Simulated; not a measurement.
```yaml
crystal:
  lattice:
    - [2.21405, 1.27828, 6.83140]
    - [-2.21405, 1.27828, 6.83140]
    - [0.00000, -2.55657, 6.83140]
  atoms:
    - { symbol: Pb, position: [0.00000, 0.00000, 0.00000] }
    - { symbol: I, position: [0.75919, 0.75919, 0.75919] }
    - { symbol: I, position: [0.24081, 0.24081, 0.24081] }
```

All values below come from PBEsol+D3BJ with spin-orbit coupling, rigid bands (plane waves, PAW). Geometry: cell and atoms relaxed with PBEsol+d3bj.

Q: What conductivity effective mass do dilute electrons have at 300 K?

A: 0.23 (x), 0.23 (y), 2.0 (z) mₑ.

Q: What conductivity effective mass do dilute holes have at 300 K?

A: 0.39 (x), 0.39 (y), 0.46 (z) mₑ.

Q: And the band gap?

A: 1.18 eV at this level; semilocal functionals usually fall short of the measured gap.

Rigid bands, one relaxation time for all states, no polarons. Geometry: cell and atoms relaxed with PBEsol+D3(BJ).

Formula and space group known from diffraction (Crystallography Open Database), not checked to be the room-temperature form: PbI2 (R-3m). PBEsol with a dispersion correction tends to overbind, so the cell can be several per cent short, in bad cases over ten, which usually narrows a gap: PbI2 (R-3m).
